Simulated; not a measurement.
Base system: Cu₃Au in the Cu3Au type structure (space group Pm-3m, No. 221; a = 3.7808 Å; relaxed with 0.1 eV smearing). Axes: x, y, z lie along the cube axes.

Computed with Kohn–Sham DFT with the PBE functional, run with PAW and 420 eV plane waves, no spin-orbit coupling.

A first run, uniaxial strain ε_xx = −1.26 %, gives secant values C11 ≈ 190 GPa and C12 ≈ 130 GPa from its stress. A second run applies isotropic strain −2.72 %.

What does linear elasticity predict for the bulk modulus −ΔP/(ΔV/V₀) in the second run, and what does the run give?

Linear elasticity: (C11 + 2 C12)/3 = 150 GPa. The run gives 180 GPa; any difference comes from nonlinear terms at these strains and numerical noise.

No phonon test of stability was made. The final runs are not spin-polarised.
